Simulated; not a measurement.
## A self-consistent single point of V₃Si (Pm-3n, 8 atoms in the cell) with the unnamed code

Level of theory: PBE, PAW files (plane waves; the unnamed code).

Input:

Unnamed-code input:
```yaml
# V3Si
crystal:
  lattice:
    - [4.61340500, 0.00000000, 0.00000000]
    - [0.00000000, 4.61340500, 0.00000000]
    - [0.00000000, 0.00000000, 4.61340500]
  atoms:
    - { symbol: V, position_ang: [1.15335125, 0.00000000, 2.30670250], spin: 2.0 }
    - { symbol: V, position_ang: [3.46005375, 0.00000000, 2.30670250], spin: 2.0 }
    - { symbol: V, position_ang: [2.30670250, 3.46005375, 0.00000000], spin: 2.0 }
    - { symbol: V, position_ang: [2.30670250, 1.15335125, 0.00000000], spin: 2.0 }
    - { symbol: V, position_ang: [0.00000000, 2.30670250, 3.46005375], spin: 2.0 }
    - { symbol: V, position_ang: [0.00000000, 2.30670250, 1.15335125], spin: 2.0 }
    - { symbol: Si, position_ang: [0.00000000, 0.00000000, 0.00000000] }
    - { symbol: Si, position_ang: [2.30670250, 2.30670250, 2.30670250] }
basis:
  ecutwfc: 420.0
kpoints:
  mp_grid: { grid: [5, 5, 5] }
hamiltonian:
  xc: pbe
  pseudopotentials: { paw: { folder: ./paw }, kind: paw }
magnetization:
  spin_polarized: true
scf:
  occupations: { method: fermi_dirac, width: 0.1 }
output:
  forces: true
  eigenvalues: true
  stress: true
```

Log, with long lists cut:

```
WARN dft: RAYON_NUM_THREADS=1 ignored (pool sized by the plan → 1); use --threads N
Pseudopotentials: kind: paw
Pseudopotential: V, paw, valence charge 13
Pseudopotential: Si, paw, valence charge 4
Crystal: 8 atoms, lattice volume = 98.189 Å³
Basis set: ecut = 420 eV, 1935 PW (Γ), exchange–correlation on 64×64×64 points (8 copies of the dense FFT grid, shifted against one another)
Bands: 59, of which v1, the nominal top of the filled ones, is band 43 counted from 1 (42 counted from 0)
Symmetry: 48 space group operations
Space group: Pm-3n (ITA 223), of the structure as read, at distance tolerance 4.6e-5 Å
Magnetic group: BNS 223.104 (UNI 1606), of the structure as read, at distance tolerance 4.6e-5 Å
k-points: 10 of 125
Initial density: superposition of atomic densities (chi_scale 0.1, normalization cell)
Starting moments: Σ|m| = 12 μB on 6 of 8 sites
Initial wavefunctions: pseudopotential atomic-orbital guess
Eigensolver: davidson
Functional: x = pbe(κ = 0.804, μ = 0.2195149727645171), c = pbe(β = 0.06672455060314922)
SCF iter   1: F=—  HF=-18752.087887 eV  |F-HF|=—  |Δ(HF+E_count)|=         —  Δρ=1.43e-1 (↑1.43e-1 ↓8.84e-2)  dr2=4.87e0  dr2_m=1.15e1  M=1.467 μB ∫|m|=1.971 μB  β_m=0.30  ethr=3.10e-3  ⟨swp⟩=5.8  Hψ=3972  notcnv=0
Mixer restart at iter 1: flushing history
all-band conjugate gradients solve this SCF's bands
preconditioner: auto → Kerker (q_TF=auto, 2.669 Å⁻¹)
spin=Collinear: Kerker preconditioning applied to the charge; magnetization (m = ρ↑ − ρ↓) channel mixes plain (no charge-response kernel on spin).
SCF iter   2: F=—  HF=-18748.450383 eV  |F-HF|=—  |Δ(HF+E_count)|=    3.64e0  Δρ=9.34e-2 (↑9.34e-2 ↓7.15e-2)  dr2=1.39e0  dr2_m=5.85e0  M=1.427 μB ∫|m|=1.806 μB  β_m=0.61  ethr=3.10e-3  ⟨swp⟩=2.3  Hψ=1979  notcnv=0  defer=60
SCF iter   3: F=—  HF=-18749.745665 eV  |F-HF|=—  |Δ(HF+E_count)|=    1.30e0  Δρ=1.79e-2 (↑1.61e-2 ↓1.79e-2)  dr2=1.12e-1  dr2_m=2.44e-1  M=0.697 μB ∫|m|=0.816 μB  β_m=0.71  ethr=1.61e-3  ⟨swp⟩=2.1  Hψ=1801  notcnv=0  defer=60
SCF iter   4: F=—  HF=-18749.793101 eV  |F-HF|=—  |Δ(HF+E_count)|=   4.74e-2  Δρ=3.96e-3 (↑1.78e-3 ↓3.96e-3)  dr2=1.92e-2  dr2_m=5.74e-3  M=0.218 μB ∫|m|=0.257 μB  β_m=0.84  ethr=1.30e-4  ⟨swp⟩=2.5  Hψ=2023  notcnv=0  defer=23
SCF iter   5: F=—  HF=-18749.790255 eV  |F-HF|=—  |Δ(HF+E_count)|=   2.85e-3  Δρ=1.33e-3 (↑1.33e-3 ↓1.33e-3)  dr2=5.88e-3  dr2_m=6.31e-5  M=0.051 μB ∫|m|=0.058 μB  β_m=0.92  ethr=2.23e-5  ⟨swp⟩=2.0  Hψ=1580  notcnv=0  defer=23
SCF iter   6: F=—  HF=-18749.797017 eV  |F-HF|=—  |Δ(HF+E_count)|=   6.76e-3  Δρ=7.87e-4 (↑7.87e-4 ↓4.02e-4)  dr2=2.15e-4  dr2_m=2.95e-4  M=0.057 μB ∫|m|=0.061 μB  β_m=0.96  ethr=6.84e-6  ⟨swp⟩=2.0  Hψ=1576  notcnv=0  defer=23
SCF iter   7: F=—  HF=-18749.797186 eV  |F-HF|=—  |Δ(HF+E_count)|=   1.69e-4  Δρ=3.17e-4 (↑2.95e-4 ↓3.17e-4)  dr2=2.42e-6  dr2_m=8.39e-5  M=0.031 μB ∫|m|=0.033 μB  β_m=0.98  ethr=2.50e-7  ⟨swp⟩=3.0  Hψ=2188  notcnv=0  defer=23
SCF iter   8: F=—  HF=-18749.797184 eV  |F-HF|=—  |Δ(HF+E_count)|=   1.99e-6  Δρ=7.67e-5 (↑6.73e-5 ↓7.67e-5)  dr2=2.11e-7  dr2_m=4.63e-6  M=0.008 μB ∫|m|=0.008 μB  β_m=0.99  ethr=2.82e-9  ⟨swp⟩=2.4  Hψ=2097  notcnv=0  defer=23
SCF iter   9: F=—  HF=-18749.797184 eV  |F-HF|=—  |Δ(HF+E_count)|=   9.40e-7  Δρ=1.16e-5 (↑9.41e-6 ↓1.16e-5)  dr2=1.65e-8  dr2_m=9.67e-8  M=0.001 μB ∫|m|=0.001 μB  β_m=0.99  ethr=2.45e-10  ⟨swp⟩=2.4  Hψ=2099  notcnv=0  defer=23
SCF iter  10: F=—  HF=-18749.797185 eV  |F-HF|=—  |Δ(HF+E_count)|=   5.04e-8  Δρ=8.58e-7 (↑6.00e-7 ↓8.58e-7)  dr2=7.27e-10  dr2_m=2.60e-10  M=0.000 μB ∫|m|=0.000 μB  β_m=1.00  ethr=1.92e-11  ⟨swp⟩=2.0  Hψ=2082  notcnv=0  defer=23
SCF iter  11: F=-18749.797185 eV  HF=-18749.797185 eV  |F-HF|=3.64e-12  |Δ(HF+E_count)|=  6.29e-10  Δρ=9.29e-8 (↑6.63e-8 ↓9.29e-8)  dr2=1.26e-11  dr2_m=2.45e-12  M=0.000 μB ∫|m|=0.000 μB  ethr=1.00e-12  ⟨swp⟩=6.2  Hψ=3615  notcnv=0
SCF 1 converged in 11 iterations: F = -18749.797185 eV  dr2 = 1.26e-11
WARN: the starting moments were not kept: the SCF closed with an absolute magnetisation of 9.4e-6 μB, where they sum to 12 μB in size (6 sites) …
SCF converged after 11 iterations
Magnetization: 0.0000 μB (43.0000 up, 43.0000 down)
Absolute magnetization: 0.0000 μB (∫|ρ↑−ρ↓|, with the PAW one-centre terms)
Spin contamination: 0.0000 ħ² per cell (⟨S²⟩ above its minimum at these occupations)
Per-site moments (μB) at R_I (Å): [(9.403172530079608e-7, 0.9515147812500001), (9.403172528647547e-7, 0.9515147812500001), (9.403172524966612e-7, 0.9515147812500001), (9.403172526826478e-7, 0.9515147812500001), (9.403172528746039e-7, [...]
Free energy (F): -18749.797185 eV
Harris-Foulkes:  -18749.797185 eV  (|F-HF|=3.64e-12)
Internal energy: -18749.445731 eV  (E = F + TS)
E sigma→0 (E₀):  -18749.621458 eV
Entropy (-TS):   -0.351453 eV (-43.932 meV/atom)
Fermi energy:    16.877373 eV
--- Per-component energies (eV) ---
  E_band       = -760.074953
  E_kinetic    = 1879.516277
  E_local      = -6494.608054  (includes V_loc(G=0)·N_el)
  E_nonlocal   = 541.646062
  E_hartree    = 2791.798279
  E_xc         = -813.223728
  E_vxc        = -982.476660  (∫ρ·V_xc dr)
  E_paw        = -7782.659997  (= ΣΔE_a)
  E_vpaw       = -1287.754447  (= ΣTr[D̂ρ^β])
  E_aug_tail   = 0.005184  (compensation charges beyond the density's cutoff)
  E_ewald      = -8871.919754
  E_smearing   = -0.351453  (= −TS)
  E_closure    = 0.000000  (closes the sum)
  Σ components = -18749.797185   (vs F -18749.797185, Δ=0.00e0)
--- Forces (eV/Å), atoms counted from 1 ---
  atom   1  V      0.00000000    -0.00000000     0.00000000
   [... zero for the other atoms too ...]
  max |Σ_I F_I| component: 1.27e-17 eV/Å
--- Stress (GPa, compression-positive) ---
       12.508634      -0.000000       0.000000
        0.000000      12.508634       0.000000
        0.000000       0.000000      12.508634
  P = ⅓ Tr σ = 12.5086 GPa (125.086 kbar)
  The stress holds the Pulay correction. Without it, at fixed plane waves, as pw.x and ABINIT print it: P = 12.2827 GPa
--- Band table (eV; the first three rows and the last of 20) ---
  k-point 0 ↑: bands = ["-46.8262", "-46.7278", "-46.7278", "-46.4677", "-46.4677", "-46.4677", "-21.4504", "-21.4504", "-21.3020", "-20.7680", "-20.7680", "-20.7680", "-20.4177", "-20.4177", "-20.4177", "-20.3967", "-20.3967", "-20.3967", [...]
  k-point 1 ↑: bands = ["-46.8120", "-46.7349", "-46.7084", "-46.4955", "-46.4677", "-46.4677", "-21.4451", "-21.3985", "-21.2230", "-20.7638", "-20.7638", "-20.7269", "-20.4560", "-20.4560", "-20.4293", "-20.4073", "-20.3514", "-20.3514", [...]
  k-point 2 ↑: bands = ["-46.7825", "-46.7546", "-46.6494", "-46.5666", "-46.4677", "-46.4677", "-21.4291", "-21.4054", "-20.8579", "-20.7578", "-20.7578", "-20.6274", "-20.5171", "-20.4759", "-20.4759", "-20.3802", "-20.3611", "-20.3466", [...]
  k-point 9 ↓: bands = ["-46.6746", "-46.6554", "-46.6554", "-46.5734", "-46.5734", "-46.5636", "-20.9054", "-20.9054", "-20.8825", "-20.6914", "-20.6889", "-20.5802", "-20.5802", "-20.4888", "-20.4626", "-20.4197", "-20.4197", "-20.3647", [...]
```

The run converged in 11 iterations.

The starting cell comes from a database of computed structures (which also holds hypothetical and non-ambient phases and stackings), without a prior relaxation at this level. Its lattice was rescaled by a random factor within 2.5 % of one. The starting moments vanished: the run ended non-magnetic, which need not be the lowest state. The program warned that a starting moment was not kept. With a pressure of about 13 GPa the cell is away from its equilibrium volume at this level. The unnamed code's pressure includes its estimate of the finite-basis (Pulay) stress.
